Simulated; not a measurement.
Consider PbTe in the rock salt structure (space group Fm-3m, No. 225).

```
PbTe
1.0
    0.00000     3.22104     3.22104
    3.22104     0.00000     3.22104
    3.22104     3.22104     0.00000
Te Pb
1 1
Direct
  0.50000   0.50000   0.50000
  0.00000   0.00000   0.00000
```

Method: PBEsol (PAW, no spin-orbit coupling).

One change was made to it. Results:

```json
[
 {"quantity": "mean gap deformation potential ΔEg/Δln V", "base": "–", "after": "+2.3 eV"},
 {"quantity": "electron mass", "base": "0.26 mₑ along k, 0.098 mₑ across (at L)", "after": "0.25 mₑ along k, 0.097 mₑ across (at L)"},
 {"quantity": "valley order (the lowest conduction-band minima on the path, energy above the VBM, named in the base's zone)", "base": "L along ⟨111⟩ 0.65 eV; a point along ⟨110⟩, about 0.6 Å⁻¹ from Γ 1.25 eV; a point along ⟨100⟩, about 0.3 Å⁻¹ from Γ 1.70 eV", "after": "L along ⟨111⟩ 0.60 eV; a point along ⟨110⟩, about 0.6 Å⁻¹ from Γ 1.22 eV; a point along ⟨100⟩, about 0.4 Å⁻¹ from Γ 1.74 eV"},
 {"quantity": "width of the top valence band", "base": "2.86 eV", "after": "2.98 eV"},
 {"quantity": "lattice parameter a", "base": "6.442 Å", "after": "6.402 Å"}
]
```

Question: What was done to the base?
A) pressure 0.9 GPa
B) pressure 2.1 GPa
C) pressure −1 GPa

Answer: A, pressure 0.9 GPa. For comparison, the valley order in the other runs: pressure 2.1 GPa gives L along ⟨111⟩ 0.55 eV; a point along ⟨110⟩, about 0.6 Å⁻¹ from Γ 1.19 eV; a point along ⟨100⟩, about 0.4 Å⁻¹ from Γ 1.72 eV; pressure −1 GPa gives L along ⟨111⟩ 0.70 eV; a point along ⟨110⟩, about 0.6 Å⁻¹ from Γ 1.28 eV; a point along ⟨100⟩, about 0.3 Å⁻¹ from Γ 1.73 eV.

Spin-orbit coupling, missing from the scalar runs, can matter with Pb and Te. Load acts through the strain it causes; cell and atoms are relaxed under it. Effective masses come from finite differences of ±0.01 Å⁻¹. Along k means along the line from Γ to the band edge. Valleys away from L are read off the discrete k-points of the path: the jump of the ⟨100⟩ valley between 0.3 and 0.4 Å⁻¹ and its uneven energy shifts of a few hundredths of an eV come from this sampling and show no trend with pressure. Stability against distortions was not tested.
